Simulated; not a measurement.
For Sc2AlC (P6₃/mmc, No. 194, 8 atoms in the cell; start mp-13070), LDA (plane waves, PAW) gives:

```
Item                       Value
------------------  ------------
lattice constant a       3.228 Å
c axis length           14.806 Å
bulk modulus B0         95.8 GPa
cohesive energy     6.16 eV/atom
```

Question: What does r²SCAN (plane waves, PAW) give for the same quantities?

Answer: 
- lattice constant a: 3.289 Å (grows by 1.9 %)
- lattice parameter c: 15.048 Å (rises by 1.6 %)
- bulk modulus: 91.3 GPa (falls by 4.7 %)
- cohesive energy: 5.34 eV/atom (falls by 0.82 eV/atom)

Changes are worked out from the printed values.

Unless a cell is named, each level is at its own relaxed cell (LDA 16.70, r²SCAN 17.62 Å³/atom).

Caveats: the bulk modulus is −V dP/dV from two relaxed cells at ±2 % in volume (LDA, r²SCAN); the relaxation could not lower the start's symmetry, so the cell can be a saddle point above a distorted one (LDA, r²SCAN). The program's density-functional and Hartree–Fock values are scalar-relativistic unless marked +SOC, with PAW data made under PBE.

A start named mp-… is a Materials Project structure, which need not be a measured phase.
